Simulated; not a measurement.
The starting structure comes from a database of crystals.

Crystal: RbI (Fm-3m, rock salt, the ambient phase, 2 atoms a cell, 50.3 Å³ an atom); planes in its conventional cell.

These are r2SCAN (plane waves, PAW) values and carry that method's errors.

κ is the decay constant of the wave function's amplitude along the plane's normal, for the slowest-decaying state at each energy in the gap. The gap is the functional's own, uncorrected, and κ follows it; spin-orbit coupling is left out. Mid-gap values are interpolated between the computed energies.

```json
[
 {"plane": "(111)", "area of the cell (Å²)": "23.6", "mid-gap κ (1/Å)": "0.34", "largest κ in the gap (1/Å)": "0.34"},
 {"plane": "(001)", "area of the cell (Å²)": "27.2", "mid-gap κ (1/Å)": "(withheld)", "largest κ in the gap (1/Å)": "(withheld)"},
 {"plane": "(110)", "area of the cell (Å²)": "38.5", "mid-gap κ (1/Å)": "(withheld)", "largest κ in the gap (1/Å)": "(withheld)"}
]
```

Task: The slowest decay depends on the direction. Supply the withheld values.

Result: 
- (001), mid-gap κ (1/Å): 0.31
- (001), largest κ in the gap (1/Å): 0.31
- (110), mid-gap κ (1/Å): 0.33
- (110), largest κ in the gap (1/Å): 0.33
